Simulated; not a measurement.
Start of a relaxation of GaN-ML on WS2 (WS2 trigonal-prismatic (1H); with S of the lower layer towards Ga/N of the upper; GaN-ML a predicted or substrate-bound sheet, here free; layers strained to one cell):

```
CELL_PARAMETERS angstrom
      3.15936     0.00000     0.00000
     -1.57968     2.73608     0.00000
      0.00000     0.00000    24.49000
ATOMIC_POSITIONS crystal
  S  0.66667 0.33333 0.36750
  W  0.33333 0.66667 0.43160
  S  0.66667 0.33333 0.49571
  Ga 0.00000 0.00000 0.63250
  N  0.66667 0.33333 0.63250
```

These are PBE (plane waves to 420 eV, PAW) values and carry that method's errors. Spin–orbit coupling is left out. Its k-point mesh 12×12×1, Fermi–Dirac width 0.01 eV. A dipole correction is on.

Without a dispersion term the force test is met over a range of spacings. Held fixed: the whole cell; free forces relaxed under 0.012 eV/Å.

Q: What does it relax into, and how much energy is released?

A: The energy falls by 0.076 eV, and the end has space group P3m1, which the start had and the run cannot lower; the largest move of an atom within the cell is 0.753 Å (N5).

```
CELL_PARAMETERS angstrom
      3.15936     0.00000     0.00000
     -1.57968     2.73608     0.00000
      0.00000     0.00000    24.49000
ATOMIC_POSITIONS crystal
  S  0.66667 0.33333 0.34656
  W  0.33333 0.66667 0.41112
  S  0.66667 0.33333 0.47569
  Ga 0.00000 0.00000 0.66320
  N  0.66667 0.33333 0.66324
```
